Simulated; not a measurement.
ZnSnP2 (I-42d, No. 122, 8 atoms in the cell; start mp-4175), treated with LDA (PAW).

Run with plane-wave cutoff 520 eV, 8×8×8 k mesh, Fermi–Dirac smearing 0.01 eV, scalar-relativistic PAW data made under PBE.

Cell (relaxed at this level):

```
SnZnP2
1.0
   -2.78524     2.78524     5.59220
    2.78524    -2.78524     5.59220
    2.78524     2.78524    -5.59220
Zn Sn P
2 2 4
Cartesian
  0.00000   2.78524   2.79610
  0.00000   0.00000   0.00000
  2.78524   0.00000   2.79610
  0.00000   0.00000   5.59220
  1.24789   1.39262   1.39805
 -1.39262   1.53735   4.19415
  1.53735   1.39262   6.99024
  4.17786   1.24789  -1.39805
```

Problem. Predict the band gap and bulk modulus.

Solution. 
- band gap: 0.81 eV (on the SCF k mesh)
- bulk modulus: 78.3 GPa

Note: the relaxation could not lower the start's symmetry, so the cell can be a saddle point above a distorted one; the bulk modulus is −V dP/dV from two relaxed cells at ±2 % in volume.

Spin–orbit coupling is not included.

The computed numbers hold no vibrational or temperature effects.

A start named mp-… is a Materials Project structure, which need not be a measured phase.
